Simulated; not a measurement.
**A computed series for Ir: point defects**

Take a 12-atom supercell of Ir in the fcc (Cu type) structure (space group Fm-3m, No. 225; a = 3.871 Å) at its relaxed geometry as the base.

One neutral defect a cell, atoms relaxed at fixed cell.

Calculations: PBE/PAW, no spin-orbit coupling, earlier PAW set.

```csv
change,pressure,largest displacement of a host atom from its site in the perfect cell
perfect supercell,0.0 GPa,–
"Ir interstitial (started 1.94 Å from the nearest host atom), symmetric start",73.5 GPa,0.33 Å
"Ru on a Ir site, symmetric start",-1.4 GPa,0.02 Å
"Ir interstitial (started 1.68 Å from the nearest host atom), symmetric start",72.8 GPa,1.08 Å
"Co on a Ir site, symmetric start",-5.1 GPa,0.02 Å
```

Other magnetic orders, which the real material may have, were not ruled out. The cell is small, so the values are those of an ordered compound at a high defect concentration; dilute-limit values will differ. The defect started on the symmetric site and kept its symmetry, so it may sit on a saddle. Spin-polarised in the final run: Co on a Ir site; the other runs are not. An odd electron count without spin: Ir11Ru.
